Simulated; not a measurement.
Defect migration in KCl (Fm-3m): K vacancy, charge state -1. Computed with PBE, PAW (plane waves to 420 eV).

Cell of 64 host sites held at the relaxed PBE lattice; the Γ point alone; Fermi-Dirac width 0.01 eV, spin-restricted; finite-size errors left in. Static, classical nuclei. The charge state is imposed; whether it is stable for some Fermi level was not computed. Forms of the defect that were not tried may lie lower.

Barriers: single points on a 2×2×2 k-point mesh shifted by half a step at the bands' geometries.

The only route run: a nearby K atom hops onto the vacant site; the atom moves 4.30 Å along (0.00, -0.48, -0.48) of the unit cell; the moving atom starts with neighbours 2 Cl at 3.13, Cl at 3.20, Cl at 3.21, Cl at 3.26, Cl at 3.27 Å and ends with 2 Cl at 3.13, 2 Cl at 3.20, 2 Cl at 3.26 Å. Its barrier is 0.65 eV. The saddle point's order was not checked, and it lies on a symmetry element of the cell, where a band can be held. The defect has 12 equivalent sites to jump to, 4.51 Å away. Attempt frequency: take 10 THz as a typical guess.

### Question
KCl is already molten at 1200 K, so take that temperature as a formal extrapolation for the crystal. Estimate the defect's diffusion coefficient there, how far it wanders in 10 years, and how much an error of 0.1 eV in the barrier would matter.

### Answer
kT = 0.1034 eV, so each jump happens at Γ = ν exp(−E/kT) = 1.0e13 × exp(−6.29) ≈ 1.9e+10 s⁻¹. For uncorrelated jumps in a cubic host D = z λ² Γ / 6 = 12 × (4.51e-8 cm)² × 1.9e+10 / 6 ≈ 7.7e-05 cm²/s. The root-mean-square distance is √(6Dt) ≈ 400 cm. An error of 0.1 eV changes D by a factor exp(0.1/kT) ≈ 2.6, and the distance by its square root. This is the isolated defect's own diffusivity; trapping, its concentration and zero-point motion are left out.
